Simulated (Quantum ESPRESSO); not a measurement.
# Worked example: self-consistent single point of Ta₅Sb₄ (I4/m, 9 atoms in the cell) in Quantum ESPRESSO

Method of the run: PBEsol, GBRV 1.5 ultrasoft (PBESOL) pseudopotentials (plane waves; Quantum ESPRESSO).

This input was run:

```fortran
&CONTROL
 calculation = 'scf',
 outdir = './work',
 pseudo_dir = './',
 tprnfor = .true.,
 tstress = .true.,
/
&SYSTEM
 ibrav = 7,
 celldm(1) = 19.69474457,
 celldm(3) = 0.3260877700,
 nat = 9,
 ntyp = 2,
 ecutwfc = 40,
 ecutrho = 320,
 occupations = 'smearing',
 smearing = 'methfessel-paxton',
 degauss = 0.0147,
/
&ELECTRONS
 conv_thr = 1.0d-10,
 mixing_beta = 0.7,
/
ATOMIC_SPECIES
Ta   180.9479  ta_pbesol_v1.uspp.F.UPF
Sb   121.7600  sb_pbesol_v1.4.uspp.F.UPF
ATOMIC_POSITIONS {crystal}
Ta   -0.60527000    0.95391000    0.65136000
Ta   -0.39473000    0.04609000    0.34864000
Ta   -0.30255000    0.34864000    0.95391000
Ta   -0.69745000    0.65136000    0.04609000
Ta    0.00000000    0.00000000    0.00000000
Sb   -0.31242000    0.67741000    0.63501000
Sb   -0.68758000    0.32259000    0.36499000
Sb   -0.04240000    0.36499000    0.67741000
Sb   -0.95760000    0.63501000    0.32259000
K_POINTS {automatic}
7 7 7  0 0 0
```

Output, abridged:

```
     G-vector sticks info
     --------------------
     sticks:   dense  smooth     PW     G-vecs:    dense   smooth      PW
     Sum        5191    2591    845               120415    42577    7839

     bravais-lattice index     =            7
     lattice parameter (alat)  =      19.6947  a.u.
     unit-cell volume          =    1245.5340 (a.u.)^3
     number of atoms/cell      =            9
     number of atomic types    =            2
     number of electrons       =       125.00
     number of Kohn-Sham states=           76
     kinetic-energy cutoff     =      40.0000  Ry
     charge density cutoff     =     320.0000  Ry
     scf convergence threshold =      1.0E-10
     mixing beta               =       0.7000
     number of iterations used =            8  plain     mixing
     Exchange-correlation= SLA  PW   PSX  PSC
                           (   1   4  10   8   0   0   0)

     crystal axes: (cart. coord. in units of alat)
               a(1) = (   0.500000  -0.500000   0.163044 )
               a(2) = (   0.500000   0.500000   0.163044 )
               a(3) = (  -0.500000  -0.500000   0.163044 )

     reciprocal axes: (cart. coord. in units 2 pi/alat)
               b(1) = (  1.000000 -1.000000  0.000000 )
               b(2) = (  0.000000  1.000000  3.066659 )
               b(3) = ( -1.000000  0.000000  3.066659 )

     ./ta_pbesol_v1.uspp.F.UPF
     Pseudo is Ultrasoft + core correction, Zval = 13.0
     Using radial grid of  921 points,  7 beta functions with:
     Q(r) pseudized with  6 coefficients,  rinner =    1.300   1.300   1.300
                                                       1.300   1.300   1.300
                                                       1.300

     ./sb_pbesol_v1.4.uspp.F.UPF
     Pseudo is Ultrasoft + core correction, Zval = 15.0
     Using radial grid of  891 points,  6 beta functions with:
     Q(r) pseudized with  8 coefficients,  rinner =    1.350   1.350   1.350
                                                       1.350   1.350

     atomic species   valence    mass     pseudopotential
     Ta               13.00   180.94790     Ta( 1.00)
     Sb               15.00   121.76000     Sb( 1.00)

      8 Sym. Ops., with inversion, found

   Cartesian axes

     site n.     atom                  positions (alat units)
         1        Ta     tau(   1) = (  -0.1513600   0.4539100   0.1630439  )
         2        Ta     tau(   2) = (  -0.3486400   0.0460900   0.0000000  )
         3        Ta     tau(   3) = (  -0.4539100  -0.1513600   0.1630439  )
         4        Ta     tau(   4) = (  -0.0460900   0.6513600   0.0000000  )
         5        Ta     tau(   5) = (   0.0000000   0.0000000   0.0000000  )
         6        Sb     tau(   6) = (  -0.1350100   0.1774100   0.1630439  )
         7        Sb     tau(   7) = (  -0.3649900   0.3225900   0.0000000  )
         8        Sb     tau(   8) = (  -0.1774100  -0.1350100   0.1630439  )
         9        Sb     tau(   9) = (  -0.3225900   0.6350100  -0.0000000  )

     number of k points=    52  Methfessel-Paxton smearing, width (Ry)=  0.0147
                       cart. coord. in units 2pi/alat
        k(    1) = (   0.0000000   0.0000000   0.0000000), wk =   0.0058309
        k(    2) = (  -0.1428571   0.0000000   0.4380941), wk =   0.0466472
        k(    3) = (  -0.2857143   0.0000000   0.8761883), wk =   0.0466472
   [... 49 lines left out ...]

     Dense  grid:   120415 G-vectors     FFT dimensions: (  81,  81,  81)

     Smooth grid:    42577 G-vectors     FFT dimensions: (  60,  60,  60)

     Initial potential from superposition of free atoms

     starting charge     120.9949, renormalised to     125.0000

     negative rho (up, down):  4.865E-01 0.000E+00

     Self-consistent Calculation

     iteration #  1     ecut=    40.00 Ry     beta= 0.70
     Davidson diagonalization with overlap
     ethr =  1.00E-02,  avg # of iterations =  2.2

     negative rho (up, down):  4.794E-01 0.000E+00

     total energy              =   -1441.34571495 Ry
     estimated scf accuracy    <       8.37576177 Ry

     iteration #  2     ecut=    40.00 Ry     beta= 0.70
     Davidson diagonalization with overlap
     ethr =  6.70E-03,  avg # of iterations =  5.7

     negative rho (up, down):  4.810E-01 0.000E+00

     total energy              =   -1435.19498275 Ry
     estimated scf accuracy    <     136.26319604 Ry

     iteration #  3     ecut=    40.00 Ry     beta= 0.70
     Davidson diagonalization with overlap
     ethr =  6.70E-03,  avg # of iterations =  4.4

     negative rho (up, down):  4.814E-01 0.000E+00

     total energy              =   -1446.63809457 Ry
     estimated scf accuracy    <       3.58942239 Ry

   [... 9 blocks of this kind left out ...]

     iteration # 13     ecut=    40.00 Ry     beta= 0.70
     Davidson diagonalization with overlap
     ethr =  4.16E-13,  avg # of iterations =  3.5

     negative rho (up, down):  4.884E-01 0.000E+00

     total energy              =   -1447.10788530 Ry
     estimated scf accuracy    <          1.5E-10 Ry

     iteration # 14     ecut=    40.00 Ry     beta= 0.70
     Davidson diagonalization with overlap
     ethr =  1.19E-13,  avg # of iterations =  2.0

     negative rho (up, down):  4.884E-01 0.000E+00

     End of self-consistent calculation

          k = 0.0000 0.0000 0.0000 (  5347 PWs)   bands (ev):

   -51.6410 -51.5951 -51.5479 -51.5479 -51.5078 -18.3319 -18.2943 -18.2009
   -18.2009 -18.1494 -18.1494 -18.1145 -18.0828 -17.9122 -17.9122 -17.8266
   -17.8266 -17.8176 -17.7690 -17.7248 -12.5630 -12.5630 -12.5544 -12.5497
   -12.5426 -12.5426 -12.5383 -12.5277 -12.5159 -12.5159 -12.5097 -12.5044
   -12.4968 -12.4968 -12.4968 -12.4896 -12.4858 -12.4858 -12.4847 -12.4721
     3.7187   5.6155   6.3713   6.3713   9.3314  10.8954  11.4240  11.4240
    11.9698  13.4870  13.5406  13.7606  13.9937  13.9937  14.7288  15.5219
    15.5219  15.5674  15.6926  16.0589  16.0589  16.6312  16.7888  16.7888
    17.3161  17.8940  18.0443  18.0443  18.2667  18.6240  18.6240  18.9806
    19.2601  19.2747  19.2747  19.6997

          k =-0.1429 0.0000 0.4381 (  5325 PWs)   bands (ev):

   -51.6401 -51.5899 -51.5470 -51.5470 -51.5113 -18.3273 -18.2670 -18.2094
   -18.2086 -18.1628 -18.1502 -18.1501 -18.1139 -17.9524 -17.9522 -17.7994
   -17.7965 -17.7964 -17.7933 -17.7487 -12.5539 -12.5535 -12.5503 -12.5433
   -12.5417 -12.5409 -12.5345 -12.5179 -12.5148 -12.5140 -12.5126 -12.5045
   -12.5015 -12.5010 -12.4991 -12.4971 -12.4878 -12.4856 -12.4849 -12.4698
     4.0247   5.7762   6.4683   6.6171   9.7676  10.8731  11.5934  11.6502
    12.4004  13.5233  13.6107  13.9206  14.1301  14.1418  14.3361  14.4170
    14.6779  15.1578  15.5746  15.6973  15.8303  16.2037  16.5926  16.6953
    16.7211  17.9194  18.0338  18.2483  18.3258  18.5183  18.9117  18.9813
    19.2254  19.3282  19.5604  19.7979

   [... 50 blocks of this kind left out ...]

     the Fermi energy is    16.3702 ev

!    total energy              =   -1447.10788530 Ry
     estimated scf accuracy    <          1.6E-12 Ry
     smearing contrib. (-TS)   =       0.00089033 Ry
     internal energy E=F+TS    =   -1447.10877563 Ry

     The total energy is F=E-TS. E is the sum of the following terms:
     one-electron contribution =    -333.20758821 Ry
     hartree contribution      =     239.66871624 Ry
     xc contribution           =    -384.66199858 Ry
     ewald contribution        =    -968.90790508 Ry

     convergence has been achieved in  14 iterations

     negative rho (up, down):  4.884E-01 0.000E+00

     Forces acting on atoms (cartesian axes, Ry/au):

     atom    1 type  1   force =     0.00798266    0.00195098    0.00000000
     atom    2 type  1   force =    -0.00798266   -0.00195098    0.00000000
     atom    3 type  1   force =    -0.00195098    0.00798266    0.00000000
     atom    4 type  1   force =     0.00195098   -0.00798266    0.00000000
     atom    5 type  1   force =    -0.00000000    0.00000000    0.00000000
     atom    6 type  2   force =     0.00066522   -0.00128535    0.00000000
     atom    7 type  2   force =    -0.00066522    0.00128535    0.00000000
     atom    8 type  2   force =     0.00128535    0.00066522    0.00000000
     atom    9 type  2   force =    -0.00128535   -0.00066522    0.00000000

     Total force =     0.016688     Total SCF correction =     0.000005

     negative rho (up, down):  4.884E-01 0.000E+00
          total   stress  (Ry/bohr**3)                   (kbar)     P=      -62.06
  -0.00042828   0.00000000  -0.00000000          -63.00        0.00       -0.00
  -0.00000000  -0.00042828   0.00000000           -0.00      -63.00        0.00
   0.00000000   0.00000000  -0.00040911            0.00        0.00      -60.18

   JOB DONE.
```

The run converged in 14 iterations.

The starting cell comes from a database of computed structures (which also holds hypothetical and non-ambient phases and stackings), without a prior relaxation at this level. Spin polarisation is off. With a pressure of about -6 GPa the cell is away from its equilibrium volume at this level.

Cost on one core of a shared machine: roughly 10 min.
